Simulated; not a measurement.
Functionals compared on the (110) surface of zinc-blende ZnTe in its 1x1 cell (cut with top plane Te + Zn, bottom plane Te + Zn), outermost plane spacing 2.18 Å in the ideal cut, in the program (plane waves, PAW). The structure was relaxed with PBE; the other rows are single points on it, each with its references at the same level. Cutoff 420 eV (500 eV for r2SCAN). Ionisation potential less electron affinity is the bulk band gap; PBE's edges come from a band calculation, the others move with the bulk's levels on the slab's mesh. HSE06 used the coarser mesh 4x3x1.

Model: 12-atom slab, Te6Zn6, 10.9 Å thick at the start, 6x4x1 mesh, Fermi-Dirac 0.025 eV, dipole correction, all atoms relaxed; held to the start's symmetry, so lower structures may exist; no spin, no spin-orbit, no U. These notes are the PBE run's.

A dash marks a value that is undefined for that row or was read on another mesh.

| functional | surface energy (J/m²) | ionisation potential (eV) | electron affinity (eV) | gap of the slab on its k-mesh (eV) | highest filled level below the top vacuum level (eV) | rough cost of the single point |
|---|---|---|---|---|---|---|
| PBE | 0.24 | 5.28 | 4.21 | 1.54 | 5.18 | – |
| LDA | 0.41 | 5.49 | 4.64 | 1.36 | 5.39 | very roughly 80 core-seconds |
| PBEsol | 0.33 | 5.31 | 4.33 | 1.48 | 5.22 | around 80 core-seconds (rough) |
| RPBE | 0.14 | 5.22 | 4.01 | 1.65 | 5.12 | about 100 core-seconds (a rough figure) |
| r2SCAN | 0.32 | 5.56 | 3.93 | 2.04 | 5.46 | about 2.5 core-minutes (a rough figure) |
| HSE06 | … | … | … | – | – | roughly 13 core-minutes |

### Question
Fill in the missing entries.

### Answer

- HSE06, surface energy (J/m²): 0.27
- HSE06, ionisation potential (eV): 5.83
- HSE06, electron affinity (eV): 3.75

The program is an electronic-structure code.
